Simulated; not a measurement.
1T (CdI2-type) GeI2 (model structure): c axis length by level of theory

No measured value is used here.

| level (code) | value (Å) |
|---|---|
| LDA | 6.649 |
| PBE | 7.756 |
| PBE-D4 | 6.833 |
| rVV10 | 6.841 |
| HSE06 | 7.506 |

K meshes differ between the levels. The program's density-functional and Hartree–Fock values are scalar-relativistic unless marked +SOC, with PAW data made under PBE.

A model structure was made by putting elements into a prototype or built by hand; it is no filed structure, need not be a known phase, and can be a saddle point held by its symmetry.

The program is an electronic-structure code.
